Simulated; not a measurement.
Take WS₂ in the 2H-MoS2 type structure (space group P6_3/mmc, No. 194; a = 3.1700 Å, c = 12.4918 Å; layered, stacked along the Cartesian z axis) as the base.

Modification: the layers are restacked (one layer a cell, next layer shifted by a/√3 one way, start R3m; a/√3 is a third of the long diagonal of a hexagonal layer's cell, and shifts in brackets are in units of the in-plane vectors) and relaxed.

Levels (PAW): r2SCAN+rVV10 (500 eV, without spin-orbit coupling); HSE06 (420 eV, without spin-orbit coupling).

The geometry is relaxed with r2SCAN+rVV10.

```
Quantity                Result
---------------------  -------
r2SCAN+rVV10 band gap  1.16 eV
```

### Question
How does going to HSE06 change the band gap?

### Answer
The band gap goes up by 0.45 eV (1.16 eV → 1.61 eV).

Single points use the geometry relaxed with r2SCAN+rVV10. HSE06 was sampled on its mesh, a few special points and the semilocal edge points, so its gap is an upper bound. With W present, leaving out spin-orbit coupling can change the band edges. Stability against distortions was not tested.
